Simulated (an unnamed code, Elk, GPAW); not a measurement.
**GeRh (Pnma, 8 atoms in the cell) computed with different codes at matched settings**

Self-consistent single point.

```
GeRh
1.0
    5.68631     0.00000     0.00000
    0.00000     3.30181     0.00000
    0.00000     0.00000     6.47300
Ge Rh
4 4
Direct
  0.80826   0.75000   0.43643
  0.19174   0.25000   0.56357
  0.69174   0.25000   0.93643
  0.30826   0.75000   0.06357
  0.99544   0.75000   0.79662
  0.00456   0.25000   0.20338
  0.50456   0.25000   0.29662
  0.49544   0.75000   0.70338
```

Shared settings, as the unnamed code writes them: kpoints.mp_grid.grid = 2 3 2; scf.occupations.method = gaussian; scf.occupations.width = 0.1 eV. Potentials and cutoffs stand in the table.

```tsv
code	model	pressure (GPa)	largest force (eV/Å)	gap on the mesh (eV)	cutoff
GPAW	PBEsol, GPAW PAW datasets PBEsol (made by gpaw-setup)	-3.29	0.141	–	550 eV
Elk	PBEsol, all-electron FP-LAPW, Elk's shipped species files, APW+lo basis with extra local orbitals	–	–	0.417	rgkmax 7.5
unnamed code	PBEsol, PAW files made with PBE	-4.24	0.157	0.410	default
```

Size of the force on each atom (eV/Å): Sizes of forces hide their directions.

| code | Ge1 | Ge2 | Ge3 | Ge4 | Rh5 | Rh6 | Rh7 | Rh8 |
|---|---|---|---|---|---|---|---|---|
| GPAW | 0.099 | 0.099 | 0.099 | 0.099 | 0.141 | 0.141 | 0.141 | 0.141 |
| unnamed code | 0.111 | 0.111 | 0.111 | 0.111 | 0.157 | 0.157 | 0.157 | 0.157 |

A dash marks a value that a program does not give, or that is left out as unsure.

No gap is tabulated for GPAW.

Gaps are read on the mesh, and here they are an artefact of its few k-points: GeRh is a metal. On the denser 3 6 3 mesh Elk finds 7.1 states/eV per cell at the Fermi level. The forces aren't converged on the 2 3 2 mesh either: GPAW's largest force is 0.141 eV/Å there and 0.071 eV/Å on 3 6 3. The table compares programs on equal meshes and doesn't give converged properties of GeRh.

The spread over the programs that give each value: pressure within 0.95 GPa; largest force within 0.016 eV/Å; gap on the mesh within 0.007 eV.

Elk treats all electrons, but the usual bases taken here (sphere radii, linearisation, local orbitals, empty states) were not tested for convergence, so the values are no reference for the others. The unnamed code's pressure is given at a fixed set of plane waves, as the other plane-wave codes print theirs; with its correction for the finite basis it is -4.16 GPa.

On the base mesh (3 6 3) the same programs gave: the unnamed code pressure -4.17 GPa; GPAW pressure -3.24 GPa.

The starting cell comes from a database of computed structures (which also holds hypothetical and non-ambient phases and stackings), without a prior relaxation at this level. Its lattice was rescaled by a random factor within 2.5 % of one.

Left out of this page: CP2K (on another mesh); FLEUR (not drawn, or without a comparable value).

Keys are those of the unnamed code.
